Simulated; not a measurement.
# Step by step: energy of the reaction between neutral defects in AlN (wurtzite, P6₃mc)

Subject: the energy of the reaction between neutral defects in AlN (wurtzite, P6₃mc). Reaction: cell B + Al (fcc) → cell A. The sign is products less reactants.

A: a supercell of 72 sites of AlN (wurtzite, P6₃mc) with one empty N site amid 4 Al; N off the lattice sites (3 Al at 1.81–1.99 Å and 1 Se at 1.86 Å); Se off the lattice sites (2 N at 1.86–2.26 Å and 3 Al at 2.14–2.38 Å); the closest two of these centres are 0.9 Å apart, the farthest 1.9 Å; spin state with PBE: no moments.

B: a supercell of 72 sites of AlN (wurtzite, P6₃mc) with Se on an Al site (3 N at 2.03–2.15 Å); an odd number of electrons; spin state with PBE: parallel moments, net moment 1.0 μB a cell.

Setting: static, neutral cells (PAW) whose structures rest at the PBE level. The program runs with its default PAW set. Larger cells are relaxed from a start prepared with the learned potential CHGNet, on a coarser mesh till forces fall under 0.03 eV/Å, which some starts already meet. A dispersion term (D3(BJ), or D4 for r2SCAN) was computed beside these levels and is taken off wherever the name lacks it. Spin states are those reached from the starting moments, not proven ground states.

Total energies of the cells in eV, at zero smearing width. They compare only within one column; the weights balance every element.

```
cell                     atoms  weight           PBE
-----------------------  -----  ------  ------------
A: AlN:N_i + Se_i + V_N     73      +1  -38733.03375
B: AlN:Se_Al                72      −1  -38196.83345
Al (fcc)                     1      −1    -537.50370
```

PBE: (-38733.03375) − (-38196.83345) − (-537.50370) = 1.303 eV.

What follows from the PBE value: Per mole of the reaction as written, 1.303 eV × 96.485 = 125.7 kJ.
